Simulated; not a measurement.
A (0001) superlattice of 6 layers of GaN and 6 of InN (both in the wurtzite type), in-plane lattice that of InN strained by -3 %; the cell holds Ga6N12In6. The layers are 15.2 Å (GaN) and 17.7 Å (InN) thick, and the averaged potential energy of an electron has a slope of +2.8 MV/cm × e in GaN.

Computed with PBE (plane waves to 420 eV, PAW). No spin–orbit coupling. PBE leaves this superlattice without a gap, so free carriers can screen the fields, which needn't be those of a gapped superlattice. Its k-point mesh 12×12×1, Fermi–Dirac width 0.01 eV.

Problem. What slope does periodicity ask of InN, and what drop builds up across GaN?

Solution. The potential must return over a period, so the slope in InN is −(+2.8) × 15.2 / 17.7 = -2.4 MV/cm × e if the steps at the two interfaces cancel; the supercell shows -1.9. The drop across GaN is 0.43 eV.
